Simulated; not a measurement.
# One structure in several materials: [111] wire, bare, 7 atoms a period

All values below come from PBE (plane waves to 420 eV, PAW).

Model cells with vacuum, each cut from its own PBE crystal and relaxed in the symmetry of the start. Spin was allowed only where a name says so.

Spin-orbit coupling is left out.

```json
[
 {"material": "K (bcc)", "work function (eV)": "…"},
 {"material": "W (bcc), spin-polarised, net moment 0.6 μB", "work function (eV)": "4.28"},
 {"material": "Ba (bcc)", "work function (eV)": "2.28"},
 {"material": "Na (bcc)", "work function (eV)": "2.80"},
 {"material": "Li (bcc)", "work function (eV)": "…"}
]
```

**Question.** What belongs in the gaps?

**Answer.** 
- K (bcc), work function (eV): 2.34
- Li (bcc), work function (eV): 3.11
